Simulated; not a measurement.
**How a calculation on InAgSe2 (I-42d, 8 atoms in the cell) responds to its settings**

```xyz
8
Lattice="-3.0218 3.0218 5.8732 3.0218 -3.0218 5.8732 3.0218 3.0218 -5.8732" Properties=species:S:1:pos:R:3 pbc="T T T"
In     3.0218     0.0000     2.9366
In     0.0000     0.0000     5.8732
Ag     0.0000     0.0000     0.0000
Ag     0.0000     3.0218     2.9366
Se     1.5109     1.4738     4.4049
Se     4.4956     1.5109     1.4683
Se     1.5109     1.5481    -1.4683
Se    -1.4738     1.5109     7.3415
```

Base run A: PBE, PAW files run with an electronic-structure code, self-consistent single point.

Its settings: kpoints.mp_grid.grid = 4 4 4; hamiltonian.xc = pbe; hamiltonian.pseudopotentials = {kind: paw} (the program's default PAW files); scf.occupations.method = methfessel_paxton; scf.occupations.width = 0.136 eV.

The starting cell comes from a database of computed structures (which also holds hypothetical and non-ambient phases and stackings), without a prior relaxation at this level. Its lattice was rescaled by a random factor within 2.5 % of one. In the base run, with a pressure of about 4 GPa the cell is away from its equilibrium volume at this level. The program's pressure includes its estimate of the finite-basis (Pulay) stress. A gap is left out here, as mesh or smearing make it unsure.

```json
[
 {"run": "A", "change": "base", "pressure (GPa)": "4.38", "largest force (eV/Å)": "0.288", "valence electrons": "128"},
 {"run": "B", "change": "hamiltonian.pseudopotentials: {kind: paw} (the program's default PAW files) → {kind: paw, source: dft}", "pressure (GPa)": "4.40", "largest force (eV/Å)": "0.286", "valence electrons": "144"},
 {"run": "C", "change": "hamiltonian.pseudopotentials: {kind: paw} (the program's default PAW files) → {kind: paw, level: accurate}", "pressure (GPa)": "4.41", "largest force (eV/Å)": "0.286", "valence electrons": "144"},
 {"run": "D", "change": "hamiltonian.pseudopotentials: {kind: paw} (the program's default PAW files) → {kind: nc, source: dft}", "pressure (GPa)": "4.41", "largest force (eV/Å)": "0.294", "valence electrons": "128"}
]
```

Run C against A: The pressure moves little (4.38 to 4.41 GPa) and the largest force hardly changes (0.288 to 0.286 eV/Å).

Run B against A: The pressure moves little (4.38 to 4.40 GPa) and the largest force moves little (0.288 to 0.286 eV/Å).

Run D against A: The pressure moves little (4.38 to 4.41 GPa) and the largest force moves little (0.288 to 0.294 eV/Å).

Keys are those of the program.
